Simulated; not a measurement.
Consider Re in the hcp (Mg type) structure (space group P6_3/mmc, No. 194; relaxed with 0.1 eV smearing).

```xyz
2
Lattice="2.7764 0.0000 0.0000 -1.3882 2.4045 0.0000 0.0000 0.0000 4.4809" Properties=species:S:1:pos:R:3 pbc="T T T"
Re     1.3882     0.8015     3.3607
Re     0.0000     1.6030     1.1202
```

Cartesian axes are those of the cell as printed.

The values are results of an electronic-structure code, PBE, PAW, cutoff 420 eV, scalar-relativistic without spin-orbit coupling, not measurements.

For the base:

```
Item                             Value
-----------------------------  -------
Shortest interatomic distance  2.755 Å
```

One thing is altered: the cell is stretched by 2.00 % along x with no lateral relaxation, atoms relaxed at fixed cell.

Q: Predict the new stress.

A: The stress (xx, yy, zz, yz, xz, xy; compression positive) comes out as (-10.8, -5.2, -4.3, 0.0, 0.0, 0.0) GPa.

Q: Estimate the effect on the energy relative to the base.

A: The energy increases by 10 meV/atom.

Q: Estimate the effect on the shortest interatomic distance.

A: The shortest interatomic distance goes up by 0.009 Å (2.755 Å → 2.764 Å).

The cells carry an imposed strain or load. Stability against distortions was not tested. All final runs are without spin polarisation.
